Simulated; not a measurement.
## hypothetical CdI2 type TaO2 with two functionals, one layer a cell, next layer shifted by a/√3 one way, start R-3m

Base system: TaO$_{2}$ in the CdI2 type structure (space group P-3m1, No. 164; a = 3.029 Å, c = 4.768 Å; a hypothetical phase, not in the database extracts checked; layered, stacked along the Cartesian z axis).

(Cell as relaxed with PBE-D3(BJ).)

Levels (PAW): PBE-D3(BJ) (420 eV, without spin-orbit coupling); PBEsol-D3(BJ) (420 eV, spin-orbit coupling left out).

Each level relaxes its own structure.

```json
[
 {"base": "volume per atom", "PBE-D3(BJ)": "12.63 Å³", "PBEsol-D3(BJ)": "12.03 Å³"},
 {"base": "lattice parameter a", "PBE-D3(BJ)": "3.029 Å", "PBEsol-D3(BJ)": "2.997 Å"},
 {"base": "band gap", "PBE-D3(BJ)": "zero", "PBEsol-D3(BJ)": "zero"}
]
```

It is then changed as follows: the layers are restacked (one layer a cell, next layer shifted by a/√3 one way, start R-3m; a/√3 is a third of the long diagonal of a hexagonal layer's cell, and shifts in brackets are in units of the in-plane vectors) and relaxed.

| quantity | PBE-D3(BJ) | PBEsol-D3(BJ) |
|---|---|---|
| gap between layers | 2.45 Å | ? |
| energy relative to the base (σ→0) (to 0.01 eV only: unlike meshes or grids) | -0.01 eV/atom | ? |
| volume per atom | 12.45 Å³ | ? |

Question: What does PBEsol-D3(BJ) give?

Answer: 
- gap between layers, PBEsol-D3(BJ): 2.32 Å
- energy relative to the base (σ→0) (to 0.01 eV only: unlike meshes or grids), PBEsol-D3(BJ): -0.01 eV/atom
- volume per atom, PBEsol-D3(BJ): 11.84 Å³

PBE-D3(BJ)'s gap between layers lies 0.13 Å above PBEsol-D3(BJ)'s; PBE-D3(BJ)'s volume per atom lies 0.61 Å³ above PBEsol-D3(BJ)'s (5.2 %); the two agree on the energy relative to the base. Neither level is exact; PBEsol-D3(BJ) is the comparison here, not a measurement.

No phonon test of stability was made. No Hubbard U is applied, and correlation can decide whether such a compound is a metal. The final runs are not spin-polarised. An odd electron count without spin: TaO2.
